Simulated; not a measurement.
The complex W vacancy + C interstitial in bcc W (the W site; off centre in the vacancy) and its isolated parts, neutral cells.

Calculation: PBE, PAW (plane waves to 420 eV). Cell and caveats: 54-site cell; 4×4×4 shifted k-points; no spin–orbit coupling; energies good to tenths of an eV; the relaxation kept the symmetry of the starting site.

```tsv
defect	charge	E_f, elements as references (eV)
W vacancy	0	3.11
C interstitial	0	2.04
W vacancy + C interstitial	0	3.22
```

Binding energy, the parts less the complex: 3.11 + 2.04 − (3.22) = 1.93 eV, bound.
